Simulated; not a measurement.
Where the default PAW files enter, the runs use the earlier of the program's two default sets.

Crystal: MoSe2 (P6_3/mmc, 6 atoms a cell, 20.0 Å³ an atom, 2 GPa at this level); both levels run on this one cell.

Complex bands along the normal of (001) by the program (plane waves, PAW, no spin-orbit coupling). r2SCAN gives a gap of 0.99 eV and a slowest mid-gap decay of 0.205 1/Å.

Q: What does PBE give on the same cell, and what does that do to the current through 2 nm?

A: Gap 0.87 eV, κ = 0.193 1/Å. The mid-gap transmission through 2 nm changes by exp(2 × 20 × (0.205 − 0.193)) = a factor of 1.6 against r2SCAN.

The program is a first-principles code.
